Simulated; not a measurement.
Start from an 8-atom supercell of ZnS in the zinc blende structure (space group F-43m, No. 216; a = 5.357 Å) at its relaxed geometry.

Computed with PBEsol (PAW, spin-orbit coupling left out), earlier PAW set.

Base values:

- Pressure: 0.0 GPa
- Mean distance from the defect site to its nearest host atoms: 2.32 Å

Now apply this change: a neutral S vacancy, atoms relaxed at fixed cell, starting from a slightly rattled geometry.

Q: How does this affect the pressure, mean distance from the defect site to its nearest host atoms and largest displacement of a host atom from its site in the perfect cell?

A: The pressure goes from zero to -3.4 GPa; the mean distance from the defect site to its nearest host atoms falls by 0.08 Å to 2.24 Å; the largest displacement of a host atom from its site in the perfect cell comes out as 0.86 Å.

In so small a cell the defect repeats every few ångströms: this is an ordered compound, not a dilute defect. Seeded moments were not kept for S vacancy. The defect cell is spin-polarised and ends with 0.0 μB.
